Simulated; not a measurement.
The parent structure is TiC in the rock salt structure (space group Fm-3m, No. 225; relaxed with 0.1 eV smearing).

```
TiC
1.0
    0.00000     2.16425     2.16425
    2.16425     0.00000     2.16425
    2.16425     2.16425     0.00000
C Ti
1 1
Direct
  0.00000   0.00000   0.00000
  0.50000   0.50000   0.50000
```

Cartesian axes are those of the cell as printed.

The values are results of r2SCAN, PAW, 500 eV (no spin-orbit coupling), earlier PAW set, not measurements.

Strains are applied to the cell and any free atomic positions relax; under biaxial strain the out-of-plane vector relaxes too.

One change was made to it. Results:

The energy grows by 1.5 meV/atom; the pressure (mean of the normal stresses, compression positive) goes from zero to 2.5 GPa.

Which change produced these results?
A. uniaxial strain ε_xx = +3.52 %
B. isotropic strain +3.02 %
C. uniaxial strain ε_xx = −0.93 %
D. uniaxial strain ε_yy = −0.51 %
E. biaxial strain +4.98 %, plane normal [001], relaxed out of plane

C, uniaxial strain ε_xx = −0.93 %. For comparison, the pressure in the other runs: uniaxial strain ε_yy = −0.51 % gives 1.4 GPa; biaxial strain +4.98 %, plane normal [001], relaxed out of plane gives -14.9 GPa; uniaxial strain ε_xx = +3.52 % gives -7.9 GPa; isotropic strain +3.02 % gives -19.6 GPa.

Whether these cells are dynamically stable was not tested. All final runs are without spin polarisation.
